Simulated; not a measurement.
LiTaO3, element substitutions

The parent structure is LiTaO₃ (space group R3c, No. 161; a = 5.191 Å, c = 13.914 Å (hexagonal axes)).

Each row replaces one element on all its sites; cell and atoms are relaxed.

Level of theory: plane-wave PAW DFT at the PBE level (unnamed code 420 eV), spin-orbit coupling left out, earlier PAW set.

Base values:

```
Quantity           Result
---------------  --------
Volume per atom  10.82 Å³
```

Q: The aim is a volume per atom between 12.04 Å³ and 13.32 Å³. Which of these changes reaches it?
A. Li → Ho
B. Li → Be
C. O → S

A: A, Li → Ho. It gives 12.72 Å³; O → S gives 19.35 Å³; Li → Be gives 10.27 Å³. Changes not listed may reach it too

Other magnetic orders, which the real material may have, were not ruled out. Open 4f shells without U are poorly described, and the f state was not checked. Stability against distortions was not tested. As relaxed here, HoTaO3, LiTaS3 and TaBeO3 are hypothetical phases, not in the database extracts checked. No Hubbard U is applied, and correlation can decide whether such a compound is a metal. HoTaO3 (to R-3c) and TaBeO3 (to R-3c) changed shape or symmetry markedly on relaxing and may have left the parent's structure type.
